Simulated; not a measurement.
AgGaS2 (I-42d, No. 122, 8 atoms in the cell; start mp-556916), treated with PBEsol (PAW).

Run with plane-wave cutoff 520 eV, 8×8×6 k mesh (along the axes of the cell as run), Fermi–Dirac smearing 0.01 eV, no spin polarisation, scalar-relativistic PAW data made under PBE.

Cell (relaxed at this level):

```
AgGaS2
1.0
    3.99626    -3.99647    -0.03185
    3.99626     3.99647    -0.03185
   -3.95436     0.00000     5.28151
Ga Ag S
2 2 4
Cartesian
  3.92756  -0.99922   0.00158
  1.95039   0.99922   2.64233
  3.92768   2.99729   0.00136
  1.95050  -2.99729   2.64211
  2.06666  -0.87221   1.32890
  0.08948   0.87221   3.96965
  3.83231   1.12588   3.93978
  5.80949  -1.12588   1.29902
```

Problem. Predict the band gap.

Solution. 
* **band gap**: 0.93 eV

Spin–orbit coupling is not included.

A start named mp-… is a Materials Project structure, which need not be a measured phase.
